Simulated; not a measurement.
YAl3: pressure series

Take YAl3 (space group P6_3/mmc, No. 194; a = 6.208 Å, c = 4.593 Å; a cell from a computed database, its experimental status unchecked) as the base.

Cell and atoms are relaxed at each pressure.

The values are results of plane-wave PAW DFT at the PBEsol level (unnamed code 420 eV), without spin-orbit coupling, not measurements.

```tsv
P (GPa)	V (Å³/atom)
-2.00	19.710
-1.00	19.427
0.29	19.087
0.69	18.989
1.49	18.799
2.99	18.468
5.00	18.064
7.49	17.617
9.99	17.215
```

Task: Fit a third-order Birch–Murnaghan equation of state.

Result: Least squares on P(V) = (3B₀/2)[(V₀/V)^(7/3) − (V₀/V)^(5/3)]·[1 + (3/4)(B₀′ − 4)((V₀/V)^(2/3) − 1)] gives V₀ = 19.16 Å³/atom, B₀ = 75 GPa and B₀′ = 4.0.

Load acts through the strain it causes; cell and atoms are relaxed under it. Stability against distortions was not tested. Competing high-pressure phases were not computed. All final runs are without spin polarisation.
